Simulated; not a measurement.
The reference is Mg2Si (space group Fm-3m, No. 225; a = 6.326 Å).

One thing is altered: an isotropic linear strain of −0.34 %, atoms relaxed at fixed cell.

Levels (PAW): PBEsol (420 eV, no spin-orbit coupling); r2SCAN (500 eV, no spin-orbit coupling).

The geometry is relaxed with PBEsol.

| Quantity | Value |
|---|---|
| PBEsol lowest conduction level above the VBM at special points | X 0.10 eV; K 0.65 eV; U 0.65 eV; L 1.32 eV |
| PBEsol hole mass | 0.15, 0.34, 0.34 mₑ (at Γ) |
| PBEsol pressure | 0.58 GPa |

### Question
What does r2SCAN give at this geometry for the lowest conduction level above the VBM at special points, hole mass and pressure?

### Answer
The lowest conduction level above the VBM at special points changes from X 0.10 eV; K 0.65 eV; U 0.65 eV; L 1.32 eV to X 0.43 eV; K 1.01 eV; U 1.01 eV; L 1.82 eV; the hole mass (degenerate bands, along [100]) changes from 0.15, 0.34, 0.34 mₑ (at Γ) to 0.18, 0.34, 0.34 mₑ (at Γ); the pressure rises by 0.377 GPa to 0.95 GPa.

Single points use the geometry relaxed with PBEsol. Their cutoffs differ, which shifts pressures a little. The levels and masses belong to the bands next to the band gap. Masses are band curvatures over ±0.01 Å⁻¹ around the edge. No phonon test of stability was made.
